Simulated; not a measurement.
Amorphous Si28C16N24H8, 76 atoms at 2.31 g/cm³, one PBE-relaxed geometry, zone centre. Methods: PBE, scalar-relativistic without spin-orbit coupling; r2SCAN, scalar-relativistic without spin-orbit coupling; HSE06, scalar-relativistic without spin-orbit coupling. Plane waves to 420 eV (r2SCAN 500 eV); exact exchange is cut at the cell's faces. All three runs are spin-polarised and end with zero total moment but with local moments of opposite sign that cancel (absolute magnetisation 2.1 μB per cell in PBE, 2.6 μB in r2SCAN and HSE06). The stability of these spin states was not checked. The level spacing at the Fermi energy can part levels of unlike spin. It changes with the k-mesh, so it is a value of this cell and mesh.

The cell was made by melting and quenching with the CHGNet potential and then relaxed with DFT. N atoms were pushed apart under 1.9 Å during the dynamics, to hinder bonds among them. The hot cell started wider than the set density and was brought back towards it in steps. It is the lowest in DFT energy of 2 quenches. It is a model cell: composition and starting density were chosen by hand, and all elements were melted together. No dispersion term was used. Its density started from a set value of 2.31 and ended at 2.31 g/cm³. The quench (nominally 760 K/ps over its main leg) was far faster than any real one, so the model tends to hold more defects than a real film. Values belong to this one cell and scatter from quench to quench. The volume was held where the preparation left it, at a PBE pressure of -3.3 GPa (tension). Stress components on the final sampling reach 4.1 GPa. On a 2×2×2 Γ-centred mesh force components of up to 0.25 eV/Å stay, since the relaxation ran on the zone centre alone.

The relaxation ran on the zone centre alone. At PBE the level spacing at the Fermi energy is 0.14 eV on a 2×2×2 Γ-centred mesh, and the spacing at the zone centre alone 0.33 eV.

Task: What zone-centre spacing does r2SCAN give, roughly?

Result: 0.45 eV (+0.12 eV against PBE).

Task: What zone-centre spacing does HSE06 give, roughly?

Result: 0.70 eV (+0.36 eV against PBE).

The highest filled and the lowest empty state spread over these numbers of atoms (participation numbers): PBE: 16.8 and 17.5; r2SCAN: 16.3 and 18.7; HSE06: 15.7 and 16.4.
